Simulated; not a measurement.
**CuIr2S4: pressure series**

Take CuIr2S4 in the spinel structure (space group Fd-3m, No. 227; a = 9.783 Å) as the base.

Cell and atoms are relaxed at each pressure.

Computed with PBEsol, no spin-orbit coupling.

```csv
P (GPa),V (Å³/atom)
-2.00,16.988
-1.00,16.848
0.29,16.687
0.71,16.629
1.51,16.532
3.01,16.358
5.00,16.141
7.52,15.897
10.00,15.668
```

A third-order Birch–Murnaghan fit to these points gives V₀ = 16.72 Å³/atom, B₀ = 130 GPa and B₀′ = 5.2. At pressure 10 GPa the volume is 93.7 % of V₀.

Load acts through the strain it causes; cell and atoms are relaxed under it. Stability against distortions was not tested. Competing high-pressure phases were not computed. The final runs are not spin-polarised.
